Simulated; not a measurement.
BN: response to strain

Consider BN in the h-BN type structure (space group P6_3/mmc, No. 194; layered, stacked along the Cartesian z axis).

```yaml
crystal:
  lattice:
    - [2.50059, 0.00000, 0.00000]
    - [-1.25029, 2.16557, 0.00000]
    - [0.00000, 0.00000, 6.52584]
  atoms:
    - { symbol: B, position: [0.33333, 0.66667, 0.25000] }
    - { symbol: B, position: [0.66667, 0.33333, 0.75000] }
    - { symbol: N, position: [0.33333, 0.66667, 0.75000] }
    - { symbol: N, position: [0.66667, 0.33333, 0.25000] }
```

Cartesian axes are those of the cell as printed.

Strains are applied to the cell and any free atomic positions relax; under stress the whole cell relaxes.

Computed with r2SCAN+rVV10 (plane waves to 500 eV, PAW, no spin-orbit coupling).

```tsv
variant	gap character	shortest interatomic distance	space group
base	indirect, k = (0.267, 1/3, 0) in the run's primitive reciprocal basis → M	1.444 Å	P6_3/mmc (No. 194)
uniaxial strain ε_xx = −0.88 %	indirect, k = (0.400, 0.267, 0) in the run's primitive reciprocal basis → Y	1.436 Å	Cmcm (No. 63)
uniaxial strain ε_yy = −0.84 %	indirect, k = (0.267, 1/3, 0) in the run's primitive reciprocal basis → S	1.434 Å	Cmcm (No. 63)
tensor shear ε_yz = +1.84 %	indirect, Γ–C line at 0.91 of the way to C → Y₂	1.444 Å	C2/m (No. 12)
uniaxial stress, 8 GPa compression along x	indirect, k = (0.400, 0.267, 0) in the run's primitive reciprocal basis → Y	1.436 Å	Cmcm (No. 63)
```

Beyond what the load breaks, stability against distortions was not tested. Labels are those of the standard path for the cell's own space group. Band edges were sought only on a Γ-centred 15×15×5 mesh and at sampled points of that path. The valence-band maximum lies near the corner K of the hexagonal zone (or what K becomes under load) in every row, and its exact place there, on or off a symmetry line, isn't resolved.

The program is a quantum-chemistry and plane-wave code.
